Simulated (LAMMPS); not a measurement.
Impacts with the tilt varied (azimuth 22°, or 0° at normal incidence); first case: 40 independent impacts of a 20 eV C atom on a fresh (001) slab of C (diamond structure) at 300 K, 0° from the normal (azimuth 0°), each followed for 4.4 ps in a slab 26 Å deep.

Model: classical MD, pair style tersoff/zbl, file SiC.tersoff.zbl, run in LAMMPS.

```csv
tilt (°),sputter yield,vacant sites below 4 Å,mean depth of stopped ions,reflected
0,0 atoms/ion,0,-0.46 ± 0.10 Å,1 of 40
7,0 atoms/ion,0,-0.2 ± 0.1 Å,3 of 40
45,0 atoms/ion,0,-0.60 ± 0.08 Å,8 of 40
```

Caution: no electronic stopping, which matters little at 20 eV, where collisions with nuclei dominate.

Caution: depths under zero lie above the old surface, and vacant sites are counted after a short relaxation and only deeper than 4 Å, so damage to the top layers doesn't show.

Caution: the (001) face starts bulk-cut, without dimer rows.

Uncertainties are statistical and leave out the potential's own error.
